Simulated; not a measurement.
Several settings converged on a (110) slab of AuZn (cut from a parent of space group no. 221; 10 atoms in the cell)

```xyz
10
Lattice="3.1406 0.0000 0.0000 0.0000 4.4414 0.0000 0.0000 0.0000 22.8828" Properties=species:S:1:pos:R:3 pbc="T T T"
Zn     1.5703     2.2207     7.0000
Au     0.0000     0.0000     7.0000
Zn     1.5703     0.0000     9.2207
Au     0.0000     2.2207     9.2207
Zn     1.5703     2.2207    11.4414
Au     0.0000     0.0000    11.4414
Zn     1.5703     0.0000    13.6621
Au     0.0000     2.2207    13.6621
Zn     1.5703     2.2207    15.8828
Au     0.0000     0.0000    15.8828
```

Base method: PBE, PAW files (plane waves).

Base settings: basis.ecutwfc = 30.9 Ry; kpoints.mp_grid.grid = 5 4 1; hamiltonian.xc = pbe; hamiltonian.pseudopotentials = {kind: paw} (the program's default PAW files); scf.occupations.method = fermi_dirac; scf.occupations.width = 0.0073 Ry.

The count of work is k-points × plane waves × bands × iterations; it is no time. Core times come from one kind of shared machine, to one figure; runs under 30 s give none.

**The vacuum**

The mesh stays at the base's, so the ladder's end is converged at best in this setting alone.

Only quantities that move along the ladder and can be compared are tabulated.

```tsv
vacuum between outermost atoms (Å)	free energy less the last step's (meV/atom)	largest difference of a force vector from the last step's (eV/Å)	count of work / last
3.0	-55.95	0.359	0.43
4.0	-18.52	0.176	0.40
5.0	-6.73	0.042	0.43
6.0	-2.42	0.013	0.38
7.0	-0.82	0.004	0.41
8.0	-0.26	0.001	0.48
10.0	-0.03	0.000	0.48
12.0	0.00	0.000	0.54
14.0	-0.01	0.000	0.59
17.0	0.00	0.000	0.66
20.0	0.00	0.000	0.74
25.0	0.00	0.000	0.87
30.0	0.00	0.000	1.0
```

Smallest vacuum between outermost atoms (Å) that holds the free energy within 2 meV/atom of the last step, with all finer ones: 7.0, at 0.41 of the last step's count of work; the step before is off by 2.4 meV/atom.

Smallest vacuum between outermost atoms (Å) that holds the forces within 0.005 eV/Å of the last step, with all finer ones: 7.0, at 0.41 of the last step's count of work; the step before is off by 0.013 eV/Å.

**The k-point mesh**

Only quantities that move along the ladder and can be compared are tabulated.

| kpoints.mp_grid.grid | free energy less the last step's (meV/atom) | largest difference of a force vector from the last step's (eV/Å) | count of work / last | core time / last (rough) |
|---|---|---|---|---|
| 2 2 1 | 140.33 | 0.603 | 0.037 | – |
| 3 2 1 | -53.65 | 0.394 | 0.029 | – |
| 4 3 1 | -6.30 | 0.077 | 0.047 | – |
| 5 4 1 | 5.67 | 0.043 | 0.064 | – |
| 6 4 1 | 6.18 | 0.069 | 0.086 | – |
| 7 5 1 | -1.82 | 0.079 | 0.094 | – |
| 8 6 1 | 4.65 | 0.021 | 0.16 | – |
| 9 6 1 | -3.67 | 0.029 | 0.16 | – |
| 10 8 1 | 1.17 | 0.016 | 0.21 | 0.3 |
| 12 9 1 | 0.89 | 0.014 | 0.25 | 0.3 |
| 14 10 1 | 0.76 | 0.005 | 0.34 | 0.4 |
| 17 12 1 | 0.20 | 0.004 | 0.45 | 0.6 |
| 20 14 1 | 0.23 | 0.005 | 0.63 | 0.7 |
| 23 16 1 | -0.06 | 0.001 | 0.77 | 0.9 |
| 27 19 1 | 0.00 | 0.000 | 1.0 | 1 |

Coarsest kpoints.mp_grid.grid that holds the free energy within 2 meV/atom of the last step, with all finer ones: 10 8 1, at 0.21 of the last step's count of work and about 0.3 of the last step's time; the step before is off by 3.7 meV/atom.

Coarsest kpoints.mp_grid.grid that holds the forces within 0.01 eV/Å of the last step, with all finer ones: 14 10 1, at 0.34 of the last step's count of work and about 0.4 of the last step's time; the step before is off by 0.014 eV/Å.

Two neighbours can agree and both be off: 5 4 1 and 6 4 1 differ by 0.51 meV/atom in the free energy, yet lie 5.67 and 6.18 meV/atom from the last step.

**The plane-wave cutoff**

The mesh stays at the base's, so the ladder's end is converged at best in this setting alone.

Only quantities that move along the ladder and can be compared are tabulated.

```tsv
basis.ecutwfc	free energy less the last step's (meV/atom)	largest difference of a force vector from the last step's (eV/Å)	count of work / last
15.4 Ry	5470.58	0.364	0.10
18.4 Ry	1044.92	0.205	0.14
21.7 Ry	109.46	0.024	0.19
26.1 Ry	5.24	0.004	0.27
30.9 Ry	2.69	0.002	0.32
37.1 Ry	0.47	0.000	0.42
46.3 Ry	0.12	0.000	0.59
61.7 Ry	0.00	0.000	1.0
```

Coarsest basis.ecutwfc that holds the forces within 0.005 eV/Å of the last step, with all finer ones: 26.1 Ry, at 0.27 of the last step's count of work; the step before is off by 0.024 eV/Å.

Coarsest basis.ecutwfc that holds the free energy within 1 meV/atom of the last step, with all finer ones: 37.1 Ry, at 0.42 of the last step's count of work; the step before is off by 2.7 meV/atom.

On the base run: the starting cell has typed, rounded lattice constants, without a prior relaxation at this level. The slab is cut from that crystal, and its faces are unrelaxed. Its lattice was rescaled by up to half a per cent. Without a gap this mesh is coarse (it stands for a supercell whose shortest in-plane vector is 16 Å).

Left out of this page: 1 run of the series outside the window shown, repeating another row's setting, or not comparable.

Keys are those of the program.
